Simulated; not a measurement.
Sc₂Si₂O₇ (C2/m), PBEsol, rigid bands run with an electronic-structure code. Band gap 4.43 eV, N_c = 7.32e19 cm⁻³ and N_v = 4.39e20 cm⁻³ at 300 K, conductivity masses along z (a = (3.24, -4.24, 0.00) Å; b = (3.24, 4.24, 0.00) Å; c = (-1.03, 0.00, 4.58) Å) of 2.58 mₑ (electrons) and 4.69 mₑ (holes). Take k_BT = 0.02585 eV.

Q: What thermal injection velocity √(2k_BT/πm) limits a ballistic channel along the direction named?

A: 3.35e6 cm/s for electrons and 2.48e6 cm/s for holes, a ratio of √(m_h/m_e) = 1.35, for dilute carriers.

Q: Find the intrinsic carrier density and the intrinsic Fermi level.

A: n_i = √(N_c N_v) exp(−E_g/2k_BT) = 1.79e20 × exp(−85.68) = 1.1e-17 cm⁻³. The level lies (k_BT/2) ln(N_v/N_c) = 23 meV from mid-gap (positive towards the conduction band). Each 0.1 eV added to the gap lowers n_i by a factor of 6.9.

Q: A film of it is 3 nm thick, with its normal along the direction named. Estimate the confinement energies in an infinite well.

A: ħ²π²/(2m t²) = 0.376 eV·nm²/(m/mₑ × t²) gives 16.2 meV for electrons and 8.91 meV for holes, so the gap would widen to about 4.46 eV. Finite barriers and nonparabolic bands lower this, and with several valleys or bands the heaviest mass along the normal sets the lowest level, not this average.

Rigid bands with the computed gap; masses take one relaxation time for all states. Spin-orbit coupling is left out; where it splits the top of the valence band, N_v and the p-type Seebeck coefficient come out somewhat high without it.

Formula and space group known from diffraction (Crystallography Open Database), not checked to be the room-temperature form: Sc2Si2O7 (C2/m).
